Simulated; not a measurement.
# hexagonal La2O3 (0 0 1) on zinc-blende GaAs (1 1 1) (film strained to the substrate, faces as cut)

A periodic stack without vacuum, hexagonal La2O3 (0 0 1) on zinc-blende GaAs (1 1 1) (film strained to the substrate, faces as cut): substrate slab As4Ga4, film La4O6, surface cells [[-1, 1], [-1, 0]] and [[0, -1], [1, 0]], film strained by +3.1 and +3.1 %, faces Ga/As and O/O as cut (like faces can put a slab off its formula).

The start was prepared with a machine-learned potential, and the result is one local minimum, with the in-plane cell held and forces under 0.04 eV/Å; the film can end far from its bulk form.

Levels used, each named beside its values: PBE (plane waves to 420 eV, PAW); HSE06 (plane waves to 420 eV, PAW). Geometries and values that name no level are of the first. Scalar-relativistic, without spin–orbit coupling; PBE gaps are too small against experiment. Its k-point mesh 7×7×1, Fermi–Dirac width 0.05 eV. HSE06 ran on meshes of its own (6×6×6, 5×5×3); its edges and gaps are taken over the mesh and over extra points off it, mostly where PBE has its edges.

```
Quantity                                                                                                                                                       Result
-----------------------------------------------------------------------------------------------------------------------------  --------------------------------------
interface area                                                                                                                                                14.3 Å²
period                                                                                                                                                        25.47 Å
gaps between the outermost planes at the two interfaces                                                                                               2.54 and 1.90 Å
Ga–La contacts across the interfaces within 1.22 times the sum of covalent radii                                                                       4, mean 3.70 Å
As–La contacts across the interfaces within 1.22 times the sum of covalent radii                                                                       3, mean 3.45 Å
Ga–O contacts across the interfaces within 1.22 times the sum of covalent radii                                                                        1, mean 1.90 Å
PBE gap of the stack on the mesh, by band count                                                                                                               0.72 eV
two interfaces                                                                                                                 unlike, so that offsets are their mean
valence offset, film less substrate (PBE, at the middle of a substrate layer that carries a field)                                                           -1.17 eV
conduction offset (PBE, at the middle of a substrate layer that carries a field)                                                                             +2.23 eV
valence offset, film less substrate (HSE06 edges on the PBE line-up, at the middle of a substrate layer that carries a field)                                -1.70 eV
conduction offset (HSE06 edges on the PBE line-up, at the middle of a substrate layer that carries a field)                                                  +2.23 eV
spin-polarised check at this geometry                                                                                                         falls back to no moment
slope of the mean potential energy in the substrate                                                                                                    +5.5 MV/cm × e
```

```
CELL_PARAMETERS angstrom
      4.05859    -0.00039    -0.21276
      2.02730     3.51810    -0.14466
     -2.67697     0.30559    25.64047
ATOMIC_POSITIONS crystal
  As 0.31558 0.21387 0.06938
  As 0.77992 0.54741 0.20000
  As 0.24341 0.88074 0.32998
  As 0.71220 0.21408 0.46525
  Ga 0.94992 0.88072 0.03704
  Ga 0.41460 0.21428 0.16795
  Ga 0.87845 0.54759 0.29830
  Ga 0.34175 0.88093 0.42805
  La 0.25945 0.54798 0.67891
  La 0.47936 0.88130 0.56481
  O  0.89043 0.21485 0.64300
  O  0.15589 0.54806 0.57484
  O  0.63429 0.88107 0.72060
  La 0.50112 0.54741 0.92125
  La 0.72158 0.88090 0.80805
  O  0.13269 0.21465 0.88586
  O  0.38972 0.54774 0.80945
  O  0.87583 0.88094 0.96259
```
